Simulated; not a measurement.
# CdO under a change: O on a Cd site (antisite), symmetric start

The parent structure is a 16-atom supercell of CdO in the rock salt structure (space group Fm-3m, No. 225; a = 4.706 Å) at its relaxed geometry.

The change: one Cd atom is replaced by O, atoms relaxed at fixed cell.

Level of theory: r2SCAN (plane waves to 500 eV, PAW, no spin-orbit coupling). Settings: 5×5×5 k-points, 0.05 eV Fermi–Dirac smearing.

```json
[
 {"quantity": "pressure", "base": "0.0 GPa", "changed": "-2.7 GPa", "shift": "-2.7 GPa"},
 {"quantity": "energy gained by relaxation", "base": "–", "changed": "0.41 eV", "shift": "–"},
 {"quantity": "largest displacement of a host atom from its site in the perfect cell", "base": "–", "changed": "0.17 Å", "shift": "–"},
 {"quantity": "mean distance from the defect site to its nearest host atoms", "base": "235 pm", "changed": "252 pm", "shift": "+17 pm"}
]
```

Final structure:

```
Cd7O9
1.0
    0.00000     4.70613     4.70613
    4.70613     0.00000     4.70613
    4.70613     4.70613     0.00000
O Cd
9 7
Direct
  0.00000   0.00000   0.00000
  0.98189   0.98189   0.51811
  0.98189   0.51811   0.98189
  0.98189   0.51811   0.51811
  0.51811   0.98189   0.98189
  0.51811   0.98189   0.51811
  0.51811   0.51811   0.98189
  0.50000   0.50000   0.50000
  0.25000   0.25000   0.25000
  0.25000   0.25000   0.75000
  0.25000   0.75000   0.25000
  0.25000   0.75000   0.75000
  0.75000   0.25000   0.25000
  0.75000   0.25000   0.75000
  0.75000   0.75000   0.25000
  0.75000   0.75000   0.75000
```

In so small a cell the defect repeats every few ångströms: this is an ordered compound, not a dilute defect. A case with no gap was solved on a k-mesh chosen for an insulator, which is coarse for it. The defect started on the symmetric site and kept its symmetry, so it may sit on a saddle. The final runs are not spin-polarised. The defect cell is not spin-polarised.

The program is a code for electronic structure.
